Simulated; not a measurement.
## BeSe: response to strain

The parent structure is BeSe in the zinc blende structure (space group F-43m, No. 216).

```
BeSe
1.0
    0.00000     2.58878     2.58878
    2.58878     0.00000     2.58878
    2.58878     2.58878     0.00000
Be Se
1 1
Direct
  0.00000   0.00000   0.00000
  0.25000   0.25000   0.25000
```

Cartesian axes are those of the cell as printed.

Strains are applied to the cell and any free atomic positions relax; under biaxial strain the out-of-plane vector relaxes too.

All numbers come from plane-wave PAW DFT at the PBE level (unnamed code 420 eV), scalar-relativistic without spin-orbit coupling.

Notes on the quantities. energy relative to the base: free energy F; in-plane stress: mean in-plane stress (compression positive).

```tsv
variant	energy relative to the base	in-plane stress	ratio −ε⊥/ε∥
base	0 meV/atom	–	–
biaxial strain −2.50 %, plane normal [111], relaxed out of plane	+13 meV/atom	+5.1 GPa	0.40
biaxial strain −2.08 %, plane normal [111], relaxed out of plane	+9.0 meV/atom	+4.1 GPa	0.39
biaxial strain −1.67 %, plane normal [111], relaxed out of plane	+5.8 meV/atom	[?]	0.39
biaxial strain −0.83 %, plane normal [111], relaxed out of plane	+1.4 meV/atom	+1.6 GPa	0.39
biaxial strain −0.42 %, plane normal [111], relaxed out of plane	+0.4 meV/atom	+0.8 GPa	–
biaxial strain +1.25 %, plane normal [111], relaxed out of plane	+3.0 meV/atom	-2.2 GPa	0.37
biaxial strain +1.67 %, plane normal [111], relaxed out of plane	+5.3 meV/atom	-2.8 GPa	0.38
biaxial strain +2.08 %, plane normal [111], relaxed out of plane	+8.1 meV/atom	-3.5 GPa	0.37
biaxial strain +2.50 %, plane normal [111], relaxed out of plane	[?]	-4.1 GPa	0.37
```

**Question.** Fill in the withheld entries from the trend.

**Answer.** 
- biaxial strain −1.67 %, plane normal [111], relaxed out of plane, in-plane stress: +3.3 GPa
- biaxial strain +2.50 %, plane normal [111], relaxed out of plane, energy relative to the base: +12 meV/atom

No phonon test of stability was made.
